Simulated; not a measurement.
Start of a relaxation of hcp Mg (0 0 1) on cubic CsPbBr3 (1 1 1) (film strained to the substrate, started from cuts of the bulks and a machine-learned relaxation; slabs Cs4Br12Pb3 and Mg28, which can lie off the formulas), prepared with a machine-learned potential:

```xyz
47
Lattice="8.4853 0.0000 0.0181 -4.2426 7.3485 -0.0025 4.6457 -0.5913 24.7242" Properties=species:S:1:pos:R:3 pbc="T T T"
Cs     4.6795     6.4229     2.5443
Br     6.1325     3.1504     1.1554
Br    -0.3028     6.4331     0.5800
Br     1.7579     2.3166     1.1200
Cs     4.3219     1.2827     5.7075
Pb     0.0579     3.9989     2.8887
Br     2.1692     5.3146     4.8588
Br     0.0961     1.6376     5.0152
Br    -1.7982     5.2961     5.1650
Cs     0.1327     3.8942     8.0924
Pb     4.3235     6.4379     6.8924
Br     2.2646     0.3020     8.9297
Br     4.1693     3.7693     8.5233
Br     6.3653     0.3865     8.8337
Cs     4.2658     6.0929    11.1555
Pb     4.3322     1.6596    10.9123
Br     6.3497     3.2485    12.5328
Br     0.0073     6.7360    13.1195
Br     2.4293     3.3889    12.9554
Mg     9.8084     2.0507    15.3377
Mg     6.7294     3.0866    15.2736
Mg     3.6971     4.1353    15.4035
Mg     0.6739     5.2054    15.4160
Mg     6.1323     6.2518    15.5005
Mg     7.3793    -0.0374    15.5087
Mg     4.3262     0.9556    15.4129
Mg     3.0909     2.3616    17.9309
Mg     8.5432     3.3907    17.9047
Mg     5.5253     4.4596    17.9458
Mg     2.5046     5.5131    17.9564
Mg    -0.5301     6.5654    17.9654
Mg     9.1684     0.2857    17.9823
Mg     6.1218     1.3372    17.9504
Mg     9.7799     2.0071    20.5391
Mg     6.7311     3.0666    20.5204
Mg     3.7052     4.0890    20.5409
Mg     0.6815     5.1576    20.4635
Mg     6.1083     6.2034    20.5225
Mg     7.3290    -0.0699    20.5337
Mg     4.3111     0.9880    20.5340
Mg     3.0402     2.3565    23.1877
Mg     8.5438     3.4430    22.9802
Mg     5.5193     4.4808    23.1003
Mg     2.5055     5.5178    23.0057
Mg     7.9479     6.5641    22.9575
Mg     9.1507     0.2630    23.0753
Mg     6.1235     1.3540    23.1231
```

Level of theory: PBE (plane waves to 420 eV, PAW). No spin–orbit coupling; the runs are not spin-polarised. Its k-point mesh 4×4×1, Fermi–Dirac width 0.05 eV.

Held fixed: cell quantities a, b, gamma; free forces relaxed under 0.04 eV/Å.

Q: What does it relax into, and how much energy is released?

A: The energy falls by 1.012 eV, and the end has space group P1.

```xyz
47
Lattice="8.4852 -0.0010 -0.0385 -4.2429 7.3438 -0.2556 4.4816 -1.5376 24.4073" Properties=species:S:1:pos:R:3 pbc="T T T"
Cs     4.4516     6.1449     2.0517
Br     6.3434     2.9958     1.2424
Br     0.7957     6.0383     1.1703
Br     1.9541     1.9685     1.2838
Cs     4.4711     1.3616     5.4551
Pb     0.2116     3.7236     2.9404
Br     2.6210     4.5255     4.8748
Br    -0.3375     1.3538     4.9937
Br    -1.6131     5.4943     4.8446
Cs     0.2401     3.9087     7.8879
Pb     4.4719     6.3071     6.5142
Br     2.0927     0.7461     8.4575
Br     5.0470     3.9259     8.3324
Br     6.3158    -0.2334     8.4781
Cs     4.5056     6.5045    10.9865
Pb     4.5074     1.5725    10.3854
Br     6.8736     2.3179    12.0124
Br    -0.3057     6.6236    11.9408
Br     2.7833     3.3340    12.0490
Mg     9.4439     1.0575    15.1052
Mg     6.4383     2.1140    14.7217
Mg     3.3883     3.1738    14.7192
Mg     0.3631     4.2206    14.9485
Mg     5.8049     5.2877    14.9620
Mg     7.0553    -1.0155    15.1971
Mg     3.9964     0.0063    14.8417
Mg     2.8232     1.5293    17.5657
Mg     8.2112     2.5508    17.5191
Mg     5.2248     3.5914    17.4821
Mg     2.2328     4.6368    17.4640
Mg    -0.8258     5.7635    17.4357
Mg     8.8647    -0.5752    17.7568
Mg     5.8148     0.4868    17.5974
Mg     9.5277     1.2823    20.1827
Mg     6.4283     2.3091    20.1717
Mg     3.4397     3.3515    20.1401
Mg     0.3916     4.4123    19.9800
Mg     5.8370     5.4165    20.0457
Mg     7.0213    -0.7995    20.2742
Mg     4.0292     0.2432    20.2570
Mg     2.8171     1.7214    22.9955
Mg     8.2925     2.7792    22.5898
Mg     5.2578     3.8331    22.9133
Mg     2.2004     4.8514    22.5406
Mg     7.6890     5.8872    22.4793
Mg     8.8887    -0.3867    22.7915
Mg     5.8649     0.6605    23.0137
```
